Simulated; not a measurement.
## Response to strain in PbSe

Start from PbSe in the rock salt structure (space group Fm-3m, No. 225; a = 6.2178 Å). Axes: x, y, z lie along the cube axes.

Strains are applied to the cell and any free atomic positions relax.

All numbers come from PBE (plane waves to 420 eV, PAW, without spin-orbit coupling).

Notes on the quantities. pressure: mean of the normal stresses, compression positive.

```tsv
change	pressure	band gap	shortest interatomic distance
base	-0.01 GPa	0.43 eV	3.109 Å
uniaxial strain ε_zz = −3.00 %	1.65 GPa	0.31 eV	3.016 Å
uniaxial strain ε_zz = −2.50 %	1.33 GPa	0.34 eV	3.031 Å
uniaxial strain ε_zz = −1.50 %	0.75 GPa	0.38 eV	3.062 Å
uniaxial strain ε_zz = −1.00 %	0.48 GPa	0.40 eV	3.078 Å
uniaxial strain ε_zz = +1.00 %	-0.45 GPa	0.46 eV	3.109 Å
uniaxial strain ε_zz = +1.50 %	-0.65 GPa	0.47 eV	3.109 Å
uniaxial strain ε_zz = +2.00 %	-0.84 GPa	0.48 eV	3.109 Å
uniaxial strain ε_zz = +2.50 %	-1.02 GPa	0.49 eV	3.109 Å
uniaxial strain ε_zz = +3.00 %	-1.19 GPa	0.50 eV	3.109 Å
```

Spin-orbit coupling, missing from the scalar runs, can matter with Pb. Whether these cells are dynamically stable was not tested.

The program is a quantum-chemistry and plane-wave code.
